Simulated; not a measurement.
The parent structure is Al in the fcc (Cu type) structure (space group Fm-3m, No. 225; a = 3.994 Å; relaxed with 0.1 eV smearing). Axes: x, y, z lie along the cube axes.

Method: DFT with r2SCAN, PAW potentials and a 500 eV plane-wave cutoff, no SOC.

Strains are applied to the cell and any free atomic positions relax; under biaxial strain the out-of-plane vector relaxes too.

One change was made to it. Results:

The energy grows by 1.3 meV/atom.

Q: Which of these changes matches this shift?
(A) biaxial strain −1.00 %, plane normal [001], relaxed out of plane
(B) biaxial strain −0.50 %, plane normal [001], relaxed out of plane
(C) biaxial strain −3.00 %, plane normal [001], relaxed out of plane
(D) biaxial strain −2.00 %, plane normal [001], relaxed out of plane
(E) biaxial strain −2.50 %, plane normal [001], relaxed out of plane

A: A, biaxial strain −1.00 %, plane normal [001], relaxed out of plane. The shortest interatomic distance, which lies in the strained plane, shrinks by 0.028 Å to 2.796 Å. For comparison, the shortest interatomic distance in the other runs: biaxial strain −2.50 %, plane normal [001], relaxed out of plane gives 2.753 Å; biaxial strain −0.50 %, plane normal [001], relaxed out of plane gives 2.810 Å; biaxial strain −2.00 %, plane normal [001], relaxed out of plane gives 2.767 Å; biaxial strain −3.00 %, plane normal [001], relaxed out of plane gives 2.739 Å.

Whether these cells are dynamically stable was not tested.
